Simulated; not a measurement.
Consider the following.

End structure of the (111) surface of rock-salt TiN in its 1x1 cell (cut with top plane N, bottom plane N):

```
CELL_PARAMETERS angstrom
      3.00301     0.00000     0.00000
     -1.50151     2.60069     0.00000
      0.00000     0.00000    26.50000
ATOMIC_POSITIONS crystal
  N  0.66667 0.33333 0.37010
  Ti 0.33333 0.66667 0.39923
  N  0.00000 0.00000 0.45713
  Ti 0.66667 0.33333 0.50000
  N  0.33333 0.66667 0.54287
  Ti 0.00000 0.00000 0.60077
  N  0.66667 0.33333 0.62990
```

Model: 7-atom slab, N4Ti3, 7.4 Å thick at the start (thin: gaps and levels are the slab's own), 10x10x1 mesh, Fermi-Dirac 0.1 eV, dipole correction, all atoms relaxed; held to the start's symmetry, so lower structures may exist; no spin, no spin-orbit, no U.

**Question.** What is the computed highest filled level below the top vacuum level (PBE)?

**Answer.** 7.64 eV

**Question.** What gap of the slab on its k-mesh does PBE give?

**Answer.** 1.09 eV
